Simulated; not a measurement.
# Response to strain in Li

The parent structure is Li in the bcc (W type) structure (space group Im-3m, No. 229; a = 3.434 Å; relaxed with 0.1 eV smearing). Axes: x, y, z lie along the cube axes.

Strains are applied to the cell and any free atomic positions relax.

All numbers come from PBEsol/PAW, no SOC.

Notes on the quantities. energy relative to the base: free energy F.

```json
[
 {"case": "base", "shortest interatomic distance": "2.974 Å", "energy relative to the base": "0 meV/atom"},
 {"case": "tensor shear ε_xy = +0.29 %", "shortest interatomic distance": "2.968 Å", "energy relative to the base": "0.0 meV/atom"},
 {"case": "tensor shear ε_xy = +1.71 %", "shortest interatomic distance": "2.940 Å", "energy relative to the base": "+0.8 meV/atom"},
 {"case": "tensor shear ε_xy = +1.14 %", "shortest interatomic distance": "2.952 Å", "energy relative to the base": "+0.4 meV/atom"},
 {"case": "tensor shear ε_xy = +0.57 %", "shortest interatomic distance": "2.963 Å", "energy relative to the base": "+0.1 meV/atom"},
 {"case": "tensor shear ε_xy = +2.00 %", "shortest interatomic distance": "2.935 Å", "energy relative to the base": "+1.1 meV/atom"},
 {"case": "tensor shear ε_xy = +0.86 %", "shortest interatomic distance": "2.957 Å", "energy relative to the base": "+0.2 meV/atom"},
 {"case": "tensor shear ε_xy = +1.43 %", "shortest interatomic distance": "2.946 Å", "energy relative to the base": "+0.6 meV/atom"}
]
```

Whether these cells are dynamically stable was not tested.
